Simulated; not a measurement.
Consider the following.

```
BP
1.0
    0.00000     2.26828     2.26828
    2.26828     0.00000     2.26828
    2.26828     2.26828     0.00000
P B
1 1
Cartesian
  3.40243   3.40243   3.40243
  0.00000   0.00000   0.00000
```

No spin polarisation.

0.0163 holes added to each cell, a density of 7.0×10^20 cm⁻³, with a uniform compensating background at fixed cell and a 300 K Fermi–Dirac width.

Calculations: r2SCAN, no spin-orbit coupling. k-mesh 29×29×29 (Γ-centred); smearing 0.0259 eV (Fermi–Dirac).

Problem. Predict the Fermi level from band edge, gap between the host's bands and gap character.

Solution. 
* **Fermi level relative to the doped band's edge (positive inside the band; to 0.05 eV)**: +0.25 eV
* **Gap between the host's bands**: 1.42 eV
* **Gap character**: indirect, Γ → a point along ⟨100⟩, 1.15 Å⁻¹ from Γ

Charged cell with a jellium background: band edges are those of the host's band count, and energies are not comparable with the neutral cell. Gaps are Kohn–Sham eigenvalue differences; semilocal functionals usually give less than the measured gap. Each relaxation kept the symmetry of its starting cell; stability was not tested.
